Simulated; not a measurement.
## Worked example: self-consistent single point of La2O3 (P-3m1, 5 atoms in the cell) in the unnamed code

Level of theory: HSE06, default PAW files made with PBE (plane waves; the unnamed code).

The input file:

Unnamed-code input:
```yaml
crystal:
  lattice:
    - [3.930780, 0.000000, 0.000000]
    - [-1.965390, 3.404155, 0.000000]
    - [0.000000, 0.000000, 6.111950]
  atoms:
    - { symbol: La, position: [0.666667, 0.333333, 0.753760] }
    - { symbol: La, position: [0.333333, 0.666667, 0.246240] }
    - { symbol: O, position: [0.666667, 0.333333, 0.354110] }
    - { symbol: O, position: [0.333333, 0.666667, 0.645890] }
    - { symbol: O, position: [0.000000, 0.000000, 0.000000] }
basis:
  ecutwfc: 30.9 Ry
kpoints:
  mp_grid:
    grid: [5, 5, 3]
hamiltonian:
  xc: hse06
  pseudopotentials:
    kind: paw
scf:
  occupations:
    method: gaussian
    width: 0.0007 Ry
output:
  forces: true
  eigenvalues: true
  stress: true
```

Output (repeated stretches shortened):

```
WARN the atoms were moved onto the symmetric positions of the space group found under crystal.symmetry.tolerance 1.0e-5 (fractional …
WARN output.stress: scf.convergence.dr2_threshold = 1e-7 eV (the SCF's general default) is looser than the 5e-10 eV advised for a printed stress (1e-10 eV for …
WARN output.stress: scf.exx.energy_threshold = 1e-6 eV is looser than the 5e-8 eV advised for a stress under a hybrid functional (1e-8 eV for each atom of the …
WARN dft: RAYON_NUM_THREADS=1 ignored (pool sized by the plan → 1); use --threads N
Pseudopotentials: kind: paw
Pseudopotential: La, paw, valence charge 11
Pseudopotential: O, paw, valence charge 6
Crystal: 5 atoms, lattice volume = 81.784 Å³
Basis set: ecut = 420.4159175005146 eV, 1641 PW (Γ), exchange–correlation on 54×54×90 points (8 copies of the dense FFT grid, shifted against one another)
Bands: 25, of which v1, the nominal top of the filled ones, is band 20 counted from 1 (19 counted from 0)
Symmetry: 12 space group operations
Space group: P-3m1 (ITA 164), of the structure as read, at distance tolerance 4.3e-5 Å
k-points: 12 of 75
PAW frozen core: La, regenerated for the run's functional, and the local potential with it
PAW frozen core: O, regenerated for the run's functional, and the local potential with it
Initial density: superposition of atomic densities (neutral atoms: chi_scale 0, normalization atom), corrected by the library's trained network
Initial wavefunctions: pseudopotential atomic-orbital guess
Eigensolver: davidson
Functional: x = pbe(κ = 0.804, μ = 0.2195149727645171), c = pbe(β = 0.06672455060314922), warm-up for x = pbe(κ = 0.804, μ = 0.2195149727645171) + 0.25 (exact − pbe) at short range (hse, ω = 0.20786987370883472 Å⁻¹), c = pbe(β = [...]
   [... inner SCF lines left out ...]
SCF 1 stopped early in 3 iterations: F = -14212.061382 eV  dr2 = 2.56e-4
Functional: x = pbe(κ = 0.804, μ = 0.2195149727645171) + 0.25 (exact − pbe) at short range (hse, ω = 0.20786987370883472 Å⁻¹), c = pbe(β = 0.06672455060314922); HSE06 as pw.x's `hse` composes it (authors' and Libxc's form: `xc: wpbeh`)
Exchange kernel: α = 0.2500, screened, ω = 0.2079 Å⁻¹, Wigner–Seitz truncation, v(0) = 1043.8266 eV·Å³, q-mesh 5×5×3, nearest image of the exchange supercell L = 18.34 Å, pair-density grid 18×18×30, without the augmentation charges, whose exchange [...]
SCF 2 stopped early in 8 iterations: F = -14220.594542 eV  dr2 = 1.31e-5
hybrid outer 1: dexx = +3.521e-2 eV, tail = 1.41e-4 eV
Exchange kernel: α = 0.2500, screened, ω = 0.2079 Å⁻¹, Wigner–Seitz truncation, v(0) = 1043.8266 eV·Å³, q-mesh 5×5×3, nearest image of the exchange supercell L = 18.34 Å, pair-density grid 18×18×30, without the augmentation charges, whose exchange [...]
SCF 3 converged in 7 iterations: F = -14220.592501 eV  dr2 = 5.07e-10
hybrid outer 2: dexx = +4.608e-6 eV, tail = 3.57e-8 eV, Δε = 3.32e-3 eV (about 6.88e-5 eV left of the loop's levels), ΔF = 3.42e-3 eV/Å (tail 8.16e-4)
hybrid SCF converged: 2 outer / 15 inner (+3 warm-up), last move |dexx| = 4.61e-6 eV, tail = 3.57e-8 eV
Stability not checked (fock_operator)
Free energy (F): -14220.592501 eV
Frozen-core exchange: fock
Harris-Foulkes:  -14220.592501 eV  (|F-HF|=2.62e-10)
Internal energy: -14220.592501 eV  (E = F + TS)
E sigma→0 (E₀):  -14220.592501 eV
Fermi energy:    11.412917 eV
--- Per-component energies (eV) ---
  E_band       = -72.219228
  E_kinetic    = 915.794649
  E_local      = -1530.358979  (includes V_loc(G=0)·N_el)
  E_nonlocal   = 329.385669
  E_hartree    = 548.772832
  E_xc         = -406.365074
  E_vxc        = -465.901024  (∫ρ·V_xc dr)
  E_exx        = -102.556506  (= α·E_x^exact, valence–valence)
  E_paw        = -11310.413845  (= ΣΔE_a)
  E_vpaw       = -213.578102  (= ΣTr[D̂ρ^β])
  E_aug_tail   = 0.007138  (compensation charges beyond the density's cutoff)
  E_ewald      = -2664.438280
  E_core_change = -0.420104  (= ΣΔE_core)
  E_smearing   = -0.000000  (= −TS)
  E_closure    = -0.000000  (closes the sum)
  Σ components = -14220.592501   (vs F -14220.592501, Δ=0.00e0)
--- Forces (eV/Å), atoms counted from 1 ---
  atom   1  La     0.00000000     0.00000000    -0.14249587
  atom   2  La     0.00000000    -0.00000000     0.14249587
  atom   3  O     -0.00000000     0.00000000    -0.03072971
  atom   4  O     -0.00000000    -0.00000000     0.03072971
  atom   5  O     -0.00000000     0.00000000     0.00000000
  max |Σ_I F_I| component: 3.70e-17 eV/Å
--- Stress (GPa, compression-positive) ---
       -0.820985       0.000000      -0.000000
        0.000000      -0.820985       0.000000
        0.000000       0.000000      -0.147501
  P = ⅓ Tr σ = -0.5965 GPa (-5.965 kbar)
  The stress holds the Pulay correction. Without it, at fixed plane waves, as pw.x and ABINIT print it: P = -0.8990 GPa
--- Band table (eV; the first three rows and the last of 12) ---
  k-point 0: bands = ["-22.9691", "-22.6980", "-9.6606", "-8.4846", "-7.9902", "-5.2816", "-5.2816", "-5.0271", "-5.0271", "-4.9146", "-4.2891", "6.1674", "6.1674", "6.3704", "6.3704", "6.5306", "6.9696", "8.3716", "8.3716", "8.6679", "14.8395", [...]
  k-point 1: bands = ["-22.9050", "-22.7663", "-9.5368", "-8.4912", "-8.1682", "-5.2308", "-5.2308", "-5.0791", "-5.0791", "-4.8206", "-4.2698", "5.8536", "5.8536", "6.0459", "6.6630", "6.6630", "7.5166", "8.1777", "8.4431", "8.4431", "15.2877", [...]
  k-point 2: bands = ["-22.8969", "-22.6700", "-9.7130", "-9.0591", "-8.2886", "-5.4413", "-5.1279", "-5.0841", "-4.9940", "-4.7442", "-4.0565", "6.0272", "6.4657", "6.6688", "6.7119", "6.7499", "7.6806", "7.8918", "8.3584", "8.5464", "14.7210", [...]
  k-point 11: bands = ["-22.6879", "-22.6593", "-10.1305", "-9.9868", "-8.3056", "-5.7734", "-5.5172", "-5.3611", "-5.0610", "-3.8856", "-3.5739", "6.0399", "6.6832", "6.9187", "7.2447", "7.5449", "7.8992", "8.1607", "8.5448", "8.5799", "14.5617", [...]
```

The run converged, with 18 iterations in all over 3 SCF loops.

The starting cell comes from a database of computed structures (which also holds hypothetical and non-ambient phases and stackings), without a prior relaxation at this level. The unnamed code's pressure includes its estimate of the finite-basis (Pulay) stress. The gap on this k-mesh is 5.49 eV. Another mesh or the band path of this cell gives a smaller one, so the gap is not converged in the mesh.

Cost on one core of a shared machine: roughly 40 s.
